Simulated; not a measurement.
Unnamed-code run on a (110) slab of SiS2 (cut from a parent of space group no. 122; 12 atoms in the cell): self-consistent single point.

Method: LDA (PW92), default PAW files made with PBE (plane waves; the unnamed code).

```xyz
12
Lattice="5.8826 0.0000 0.0000 -5.3063 5.8543 0.0000 0.0000 0.0000 20.1866" Properties=species:S:1:pos:R:3 pbc="T T T"
S     -2.5966     4.4873     7.2606
S      0.5198     4.2942     9.2359
S      0.2316     1.3670     7.0000
S      2.9979     1.5601     8.9753
S      0.0566     1.5601    11.2113
S      3.1729     1.3670    13.1866
S     -2.4215     4.2942    10.9506
S      0.3447     4.4873    12.9259
Si     2.2780     0.7318     7.1303
Si    -3.3164     3.6590     9.1056
Si    -0.3751     3.6590    11.0809
Si     5.2194     0.7318    13.0562
```

Reference input (self-consistent single point, DFT, LDA (PW92), plane waves, default PAW files made with PBE): basis.ecutwfc = 420 eV; kpoints.mp_grid.grid = 4 3 1; hamiltonian.xc = lda; hamiltonian.pseudopotentials = {kind: paw} (the program's default PAW files); scf.occupations.method = fermi_dirac; scf.occupations.width = 0.05 eV. This run's input differs from it in these lines:

Unnamed-code input:
```diff
@@ -22,3 +22,3 @@
 kpoints:
-  mp_grid: { grid: [4, 3, 1] }
+  mp_grid: { grid: [12, 9, 1] }
 hamiltonian:
```

The program printed (abridged):

```
SCF iter   1: F=—  HF=-9392.663506 eV  |F-HF|=—  |Δ(HF+E_count)|=         —  Δρ=4.29e-3  dr2=1.45e-1  ethr=1.77e-3  ⟨swp⟩=8.2  Hψ=13421  notcnv=0  defer=75
all-band conjugate gradients solve this SCF's bands
preconditioner: auto → Resta (q_TF=auto, 1.833 Å⁻¹)
SCF iter   2: F=—  HF=-9392.641947 eV  |F-HF|=—  |Δ(HF+E_count)|=   2.16e-2  Δρ=2.11e-3  dr2=5.50e-2  ethr=2.27e-4  ⟨swp⟩=3.7  Hψ=4989  notcnv=0  defer=218
   [... lines left out ...]
SCF iter   5: F=—  HF=-9392.632728 eV  |F-HF|=—  |Δ(HF+E_count)|=   5.30e-4  Δρ=1.58e-4  dr2=2.10e-4  ethr=5.16e-6  ⟨swp⟩=2.4  Hψ=3729  notcnv=0  defer=218
SCF iter   6: F=—  HF=-9392.632728 eV  |F-HF|=—  |Δ(HF+E_count)|=   3.66e-7  Δρ=3.75e-5  dr2=1.23e-5  ethr=3.28e-7  ⟨swp⟩=2.1  Hψ=3914  notcnv=0  defer=218
SCF iter   7: F=—  HF=-9392.632694 eV  |F-HF|=—  |Δ(HF+E_count)|=   3.45e-5  Δρ=9.66e-6  dr2=8.59e-7  ethr=1.92e-8  ⟨swp⟩=2.4  Hψ=3974  notcnv=0  defer=218
SCF iter   8: F=-9392.632694 eV  HF=-9392.632694 eV  |F-HF|=2.94e-8  |Δ(HF+E_count)|=   4.63e-7  Δρ=2.65e-6  dr2=6.14e-8  ethr=1.56e-10  ⟨swp⟩=13.4  Hψ=14896  notcnv=0
SCF 1 converged in 8 iterations: F = -9392.632694 eV  dr2 = 6.14e-8
Free energy (F): -9392.632694 eV
Internal energy: -9392.629502 eV  (E = F + TS)
E sigma→0 (E₀):  -9392.631098 eV
Entropy (-TS):   -0.003192 eV (-0.266 meV/atom)
Fermi energy:    -2.074046 eV
--- Forces (eV/Å), atoms counted from 1 ---
  atom   1  S      0.39881467    -0.02840816    -0.36653903
  atom   2  S     -0.00792847    -0.03952433     0.17995312
  atom   3  S      2.23245861    -0.61405638    -0.44170285
  atom   4  S      0.77854518     0.10651220    -0.16838513
  atom   5  S      0.77854518     0.10651220     0.16838513
  atom   6  S      2.23245861    -0.61405638     0.44170285
  atom   7  S     -0.00792847    -0.03952433    -0.17995312
  atom   8  S      0.39881467    -0.02840816     0.36653903
  atom   9  Si    -3.26993860     0.39298870     1.39431456
   [... lines left out ...]
  atom  12  Si    -3.26993860     0.39298870    -1.39431456
--- Stress (GPa, compression-positive) ---
       -3.213414       0.564375       0.000000
        0.564375      -1.445876      -0.000000
        0.000000      -0.000000      -0.902215
  P = ⅓ Tr σ = -1.8538 GPa (-18.538 kbar)
  The stress holds the Pulay correction. Without it, at fixed plane waves, as pw.x and ABINIT print it: P = -1.8611 GPa
```

The run converged in 8 iterations. Against the reference run the free energy hardly moves (within 1 meV/atom), the largest force moves little (3.586 to 3.576 eV/Å) and the gap on the mesh goes from 0.535 to 0.434 eV.

The starting cell comes from a database of computed structures (which also holds hypothetical and non-ambient phases and stackings), without a prior relaxation at this level. The slab is cut from that crystal, and its faces are unrelaxed. Its lattice was rescaled by up to half a per cent. Spin polarisation is off, though cut faces can carry moments; a gap of a slab can lie between surface states. Forces in this geometry exceed 1 eV/Å.

Cost on one core of a shared machine: roughly 3 min.
